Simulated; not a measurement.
**A computed series for PbTiO3: response to strain**

The parent structure is PbTiO3 (space group P4mm, No. 99; a = 3.843 Å, c = 4.486 Å).

Strains are applied to the cell and any free atomic positions relax.

Calculations: r2SCAN (PAW; 500 eV plane waves; spin-orbit coupling left out), earlier PAW set.

Notes on the quantities. pressure: mean of the normal stresses, compression positive.

```json
[
 {"isotropic strain (%)": "-5.06", "pressure (GPa)": "25.5"},
 {"isotropic strain (%)": "0", "pressure (GPa)": "0.0"},
 {"isotropic strain (%)": "2.31", "pressure (GPa)": "?"},
 {"isotropic strain (%)": "5.26", "pressure (GPa)": "-10.2"},
 {"isotropic strain (%)": "5.83", "pressure (GPa)": "-10.8"}
]
```

**Question.** Fit P = P₀ − Bδ + Cδ² with δ = (1 + ε)³ − 1 to the rows shown and predict the withheld row.

**Answer.** Least squares on the printed values gives P₀ = 0.1 GPa, B = 124 GPa (at held cell shape), C = 361 GPa (largest residual 0.4 GPa); this predicts -6.9 GPa, and the run gives -5.9 GPa, 1.0 higher.

Whether these cells are dynamically stable was not tested. The final runs are not spin-polarised.
